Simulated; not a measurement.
A stack in vacuum: 2 layers of ZrS2, started at parallel, no shift (ZrS2 octahedral (1T); facing atoms over hollows or bridges).

Values marked by level come from PBE+D3(BJ) (plane waves to 420 eV, PAW); HSE06 (plane waves to 420 eV, PAW). Geometries and values that name no level are of the first. Spin–orbit coupling is left out; PBE gaps are too small against experiment. Its k-point mesh 9×9×1, Fermi–Dirac width 0.01 eV. HSE06 ran on meshes of its own (9×9×1); its edges and gaps are taken over the mesh and over extra points off it, mostly where PBE has its edges. A dipole correction is on.

Problem. Predict its spacing, binding and gap.

Solution. 
```
Quantity                                                                                                      Result
---------------------------------------------------------------------  ---------------------------------------------
gap between facing atomic planes                                                                              2.83 Å
step of the vacuum level across the stack (top less bottom)                                                  0.00 eV
interaction energy of the frozen layers                                                                 -24.2 meV/Å²
interaction energy without the D3 term at this geometry                                                  +4.0 meV/Å²
PBE gap over the mesh and listed points off it                         1.04 eV, indirect (lowest direct gap 1.65 eV)
valence and conduction edges under the vacuum level of the lower face                               6.39 and 5.36 eV
HSE06 gap at the same geometry                                                                               1.84 eV
```
